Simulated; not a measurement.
**Defect calculation: Co on the Cu site in fcc Cu**

Method: PBE, PAW (plane waves to 420 eV). Cell and caveats: 32-site cell; 6×6×6 shifted k-points; start: the Cu site; no Hubbard U; finite-size errors not tested here; the relaxation kept the symmetry of the starting site.

Neighbours after relaxation, in Å: of the Co atom: Cu 2.56, Cu 2.56, Cu 2.56, Cu 2.56, Cu 2.56, Cu 2.56, Cu 2.56, Cu 2.56 (the shell may go on).

Formation energies E_f are those of the neutral cell. Chemical conditions: host crystal and elements as references (Δμ(Cu) = 0.00 eV, Δμ(Co) = 0.00 eV; Co taken from its element, since no compound that bounds it was computed at this level; only phases computed here count, gases as isolated molecules at 0 K). Reference phases: Co: hcp Co, ferromagnetic, Cu: fcc Cu.

```
charge  moment (μB)  largest move off a lattice site (Å)  E_f, host crystal and elements as references (eV)
------  -----------  -----------------------------------  -------------------------------------------------
0              1.35                                 0.01                                               0.63
```

The moment needn't be a whole number, since the host is a metal with partly filled bands. For the same reason there is no gap in which to place charge levels.

Starting moments that weren't kept: charge 0 began with 2 μB and ended with 1.4.

All states together cost roughly 27 core-minutes.
